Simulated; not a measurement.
Results of r²SCAN (plane waves, PAW) for fluorite CoSi2.

Numerical settings: plane-wave cutoff 600 eV, 22×22×22 k mesh, Fermi–Dirac smearing of width 0.071 eV (set automatically), no spin polarisation, scalar-relativistic PAW data made under PBE.

Computed at the level's own relaxed cell.

Elastic tensor (GPa, Voigt notation, ions relaxed):

```
  268.0   161.0   161.0     0.0     0.0     0.0
  161.0   268.0   161.0     0.0     0.0     0.0
  161.0   161.0   268.0     0.0     0.0     0.0
    0.0     0.0     0.0   103.9     0.0     0.0
    0.0     0.0     0.0     0.0   103.9     0.0
    0.0     0.0     0.0     0.0     0.0   103.9
```

Q: Work out the Voigt, Reuss and Hill averages of the bulk and shear moduli, Young's modulus and Poisson's ratio from the printed constants.

A: K_V = [C11 + C22 + C33 + 2(C12 + C13 + C23)]/9 = [804.0 + 2 × 483.0]/9 = 196.7 GPa. G_V = [804.0 − 483.0 + 3 × 311.7]/15 = 83.7 GPa. From the compliances S = C⁻¹, K_R = 196.7 and G_R = 75.5 GPa. Hill means: K = 196.7, G = 79.6 GPa. E = 9KG/(3K + G) = 210 GPa, ν = (3K − 2G)/(6K + 2G) = 0.32, K/G = 2.47.

Static lattice: no zero-point or thermal effects.
